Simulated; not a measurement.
## MoSi2, response to strain

The parent structure is MoSi2 (space group I4/mmm, No. 139; a = 3.217 Å, c = 7.875 Å; relaxed with 0.1 eV smearing). Axes: x, y, z lie along a, b, c of the conventional cell.

Strains are applied to the cell and any free atomic positions relax; under biaxial strain the out-of-plane vector relaxes too; under stress the whole cell relaxes.

The values are results of DFT with PBE, PAW potentials and a 420 eV plane-wave cutoff, no spin-orbit coupling, earlier PAW set, not measurements.

Notes on the quantities. energy relative to the base: free energy F; pressure: mean of the normal stresses, compression positive.

```csv
case,energy relative to the base,pressure,shortest interatomic distance
base,0 meV/atom,0.0 GPa,4.909 bohr
"biaxial strain −3.60 %, plane normal [001], relaxed out of plane",+56 meV/atom,12.9 GPa,4.842 bohr
"biaxial strain −3.17 %, plane normal [001], relaxed out of plane",+43 meV/atom,11.2 GPa,4.854 bohr
"biaxial strain −2.44 %, plane normal [001], relaxed out of plane",+25 meV/atom,8.4 GPa,4.875 bohr
"biaxial strain +0.62 %, plane normal [001], relaxed out of plane",+1.5 meV/atom,-1.9 GPa,4.895 bohr
"biaxial strain +2.86 %, plane normal [001], relaxed out of plane",+30 meV/atom,-7.9 GPa,4.851 bohr
uniaxial strain ε_yy = −1.34 %,+3.0 meV/atom,2.7 GPa,4.914 bohr
uniaxial strain ε_yy = +1.23 %,[?],-2.3 GPa,4.905 bohr
"uniaxial stress, 8 GPa compression along x",[?],–,4.925 bohr
"uniaxial stress, 0.5 GPa compression along x",0.0 meV/atom,–,4.910 bohr
```

### Question
Complete the table.

### Answer

- uniaxial strain ε_yy = +1.23 %, energy relative to the base: +2.4 meV/atom
- uniaxial stress, 8 GPa compression along x, energy relative to the base: +7.4 meV/atom

Stability under load was not tested beyond the relaxation. The final runs are not spin-polarised.
